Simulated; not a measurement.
Start of a relaxation of (Al,In)As alloy cell Al3In5As8 (zinc blende start), prepared with a machine-learned potential:

```yaml
crystal:
  lattice:
    - [0.00000, 6.01196, 6.01196]
    - [6.01671, -0.00475, 6.01671]
    - [6.01196, 6.01196, 0.00000]
  atoms:
    - { symbol: In, position: [0.00760, 0.99274, 0.99983] }
    - { symbol: In, position: [0.00282, 0.99155, 0.50282] }
    - { symbol: Al, position: [0.99947, 0.50632, 0.99474] }
    - { symbol: Al, position: [0.99947, 0.50632, 0.49947] }
    - { symbol: In, position: [0.49983, 0.99274, 0.99983] }
    - { symbol: In, position: [0.49983, 0.99274, 0.50760] }
    - { symbol: In, position: [0.49681, 0.50959, 0.99680] }
    - { symbol: Al, position: [0.49474, 0.50632, 0.49947] }
    - { symbol: As, position: [0.11719, 0.14637, 0.11925] }
    - { symbol: As, position: [0.11719, 0.14637, 0.61719] }
    - { symbol: As, position: [0.11218, 0.61043, 0.13869] }
    - { symbol: As, position: [0.13150, 0.60549, 0.63151] }
    - { symbol: As, position: [0.62474, 0.12578, 0.12474] }
    - { symbol: As, position: [0.61925, 0.14637, 0.61719] }
    - { symbol: As, position: [0.63869, 0.61043, 0.13869] }
    - { symbol: As, position: [0.63869, 0.61043, 0.61218] }
```

All values below come from PBE (plane waves to 420 eV, PAW). Scalar-relativistic, without spin–orbit coupling. Its k-point mesh 4×4×4, Fermi–Dirac width 0.01 eV.

Held fixed: nothing of the cell; free forces relaxed under 0.03 eV/Å.

### Question
What does it relax into, and how much energy is released?

### Answer
The energy falls by 0.124 eV, and the end has space group R3m, which the start had and the run cannot lower.

```yaml
crystal:
  lattice:
    - [0.00000, 6.00878, 6.00878]
    - [6.01009, -0.00131, 6.01009]
    - [6.00878, 6.00878, 0.00000]
  atoms:
    - { symbol: In, position: [0.00178, 0.99846, 0.99988] }
    - { symbol: In, position: [0.00040, 0.99881, 0.50040] }
    - { symbol: Al, position: [0.99981, 0.50043, 0.99996] }
    - { symbol: Al, position: [0.99981, 0.50043, 0.49981] }
    - { symbol: In, position: [0.49988, 0.99846, 0.99988] }
    - { symbol: In, position: [0.49988, 0.99846, 0.50178] }
    - { symbol: In, position: [0.49950, 0.50149, 0.99950] }
    - { symbol: Al, position: [0.49996, 0.50043, 0.49981] }
    - { symbol: As, position: [0.11935, 0.14193, 0.11938] }
    - { symbol: As, position: [0.11935, 0.14193, 0.61935] }
    - { symbol: As, position: [0.11453, 0.61402, 0.13573] }
    - { symbol: As, position: [0.12982, 0.61054, 0.62982] }
    - { symbol: As, position: [0.62512, 0.12464, 0.12512] }
    - { symbol: As, position: [0.61938, 0.14193, 0.61935] }
    - { symbol: As, position: [0.63573, 0.61402, 0.13573] }
    - { symbol: As, position: [0.63573, 0.61402, 0.61453] }
```
